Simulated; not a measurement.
Start of a relaxation of bcc Ta (1 1 0) on rutile SnO2 (1 0 0) (film strained to the substrate, faces as cut), prepared with a machine-learned potential:

```
CELL_PARAMETERS angstrom
      3.23842     0.00000    -0.01966
      3.23842     4.82742     0.06889
     -1.23157    -1.15331    24.59919
ATOMIC_POSITIONS crystal
  Sn 0.86444 0.11995 0.17336
  Sn 0.81408 0.60552 0.07228
  O  0.73098 0.10779 0.01035
  O  0.57042 0.93147 0.21068
  O  0.16969 0.29454 0.13186
  O  0.14002 0.80455 0.11313
  Sn 0.92811 0.14893 0.36980
  Sn 0.89835 0.63528 0.27142
  O  0.57477 0.44069 0.23176
  O  0.63300 0.95960 0.40732
  O  0.22385 0.33675 0.33117
  O  0.21435 0.83588 0.30880
  Sn 0.98450 0.16995 0.56810
  Sn 0.95400 0.66238 0.46830
  O  0.63869 0.46217 0.42993
  O  0.78622 0.87740 0.59494
  O  0.28150 0.35630 0.52741
  O  0.27033 0.86051 0.50542
  Ta 0.78854 0.39756 0.68466
  Ta 0.78877 0.89192 0.67314
  Ta 0.31957 0.90267 0.77238
  Ta 0.32200 0.40175 0.77504
  Ta 0.85282 0.41463 0.86956
  Ta 0.85285 0.91357 0.86817
  Ta 0.36347 0.95423 0.96676
  Ta 0.36803 0.44646 0.96168
```

The numbers are results of PBE (plane waves to 420 eV, PAW), not measurements. No spin–orbit coupling; the runs are not spin-polarised. Its k-point mesh 12×7×1, Fermi–Dirac width 0.05 eV.

Held fixed: cell quantities a, b, gamma; free forces relaxed under 0.04 eV/Å.

### Question
What does it relax into, and how much energy is released?

### Answer
The energy falls by 2.038 eV, and the end has space group P1.

```
CELL_PARAMETERS angstrom
      3.23830     0.00035    -0.03371
      3.23882     4.82620     0.11800
     -1.33795    -0.83243    24.66218
ATOMIC_POSITIONS crystal
  Sn 0.80171 0.15455 0.17232
  Sn 0.74726 0.66084 0.07479
  O  0.75451 0.12086 0.01139
  O  0.50308 0.97249 0.21144
  O  0.11342 0.32085 0.12761
  O  0.11123 0.81810 0.11777
  Sn 0.89479 0.15839 0.36794
  Sn 0.84730 0.65740 0.27009
  O  0.51354 0.47115 0.22977
  O  0.60034 0.97280 0.40827
  O  0.18798 0.34600 0.32908
  O  0.17814 0.84584 0.30896
  Sn 0.98433 0.16584 0.56325
  Sn 0.94417 0.65749 0.46569
  O  0.60765 0.47458 0.42658
  O  0.06521 0.61964 0.62736
  O  0.30649 0.32232 0.52029
  O  0.29937 0.82458 0.51042
  Ta 0.78463 0.42316 0.67294
  Ta 0.78528 0.92640 0.68041
  Ta 0.33978 0.91721 0.77261
  Ta 0.34017 0.41635 0.77117
  Ta 0.88552 0.41765 0.86602
  Ta 0.88744 0.91661 0.86746
  Ta 0.42807 0.92440 0.96555
  Ta 0.42195 0.42695 0.95824
```
